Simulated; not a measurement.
Consider WS$_{2}$ in the 2H-MoS2 type structure (space group P6_3/mmc, No. 194; a = 3.154 Å, c = 12.141 Å; layered, stacked along the Cartesian z axis).

Structures relaxed with plane-wave PAW DFT at the PBE-D3(BJ) level (unnamed code 420 eV), without spin-orbit coupling, earlier PAW set.

Base:

Simulated powder pattern, Cu Kα1, λ = 1.54056 Å (kinematic, ideal powder, no thermal factors, no anomalous dispersion; the 8 strongest lines at most, above 2 %, up to 2θ = 90°):

```csv
2θ (°),I/Imax (%),hkl
14.58,100,(002)
32.76,22,(100)
33.60,37,(101)
36.02,18,(102)
39.78,67,(103)
50.23,31,(105)
58.47,16,(110)
60.61,16,(112)
```

Now apply this change: full substitution S → Ir, then cell and atoms are relaxed.

After the change:

Simulated powder pattern, Cu Kα1, λ = 1.54056 Å (kinematic, ideal powder, no thermal factors, no anomalous dispersion; the 8 strongest lines at most, above 2 %, up to 2θ = 90°):

```
2θ (°)  d (Å)  I/Imax (%)    hkl
------  -----  ----------  -----
37.58   2.391          24  (100)
40.65   2.218          26  (006)
42.93   2.105         100  (103)
56.55   1.626          15  (106)
67.83   1.381          18  (110)
75.54   1.258          19  (109)
82.17   1.172          21  (116)
83.71   1.154          16  (203)
```

The indices refer to each structure's own conventional cell; one index is shown for lines that coincide.

No phonon test of stability was made. As relaxed here, Ir2W is a hypothetical phase, not in the database extracts checked. The final runs are not spin-polarised. Ir2W changed shape or symmetry markedly on relaxing and may have left the parent's structure type.
